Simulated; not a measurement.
Work function of faces of hcp Os in PBE and in r2SCAN, in the program (plane waves, PAW). Symmetric slabs relaxed with PBE from ideal cuts in 1x1 cells (the lowest computed cut and spin start of each face; real faces may reconstruct in larger cells); r2SCAN values are single points on them, with the bulk at the same level. No spin-orbit coupling, no U.

```json
[
 {"face": "(0001)", "PBE (eV)": "5.31", "r2SCAN (eV)": "5.36"},
 {"face": "(10-10)", "PBE (eV)": "5.07", "r2SCAN (eV)": "5.11"},
 {"face": "(10-11)", "PBE (eV)": "5.24", "r2SCAN (eV)": "5.29"},
 {"face": "(10-12)", "PBE (eV)": "4.85", "r2SCAN (eV)": "4.88"},
 {"face": "(11-20)", "PBE (eV)": "4.78", "r2SCAN (eV)": "4.81"},
 {"face": "(11-21)", "PBE (eV)": "4.68", "r2SCAN (eV)": "4.70"},
 {"face": "(11-22)", "PBE (eV)": "4.94", "r2SCAN (eV)": "4.98"},
 {"face": "(20-21)", "PBE (eV)": "5.16", "r2SCAN (eV)": "?"},
 {"face": "(21-30)", "PBE (eV)": "4.85", "r2SCAN (eV)": "4.89"}
]
```

Question: Fit a straight line y = a·x + b by least squares to the 8 complete rows (x: PBE (eV); y: r2SCAN (eV)).

Answer: the means are x̄ = 4.9650 and ȳ = 5.0025; Σ(x − x̄)² = 0.34820 and Σ(x − x̄)(y − ȳ) = 0.36310, so a = 1.043 and b = ȳ − a·x̄ = -0.175. The largest residual is 0.007.

Question: What does the line predict for the withheld row, (20-21), and what did the calculation give?

Answer: the line gives 5.21; the calculation gave 5.21, a miss of 0.00, of the size of the fitted rows' scatter and rounding.

The program is a first-principles code.
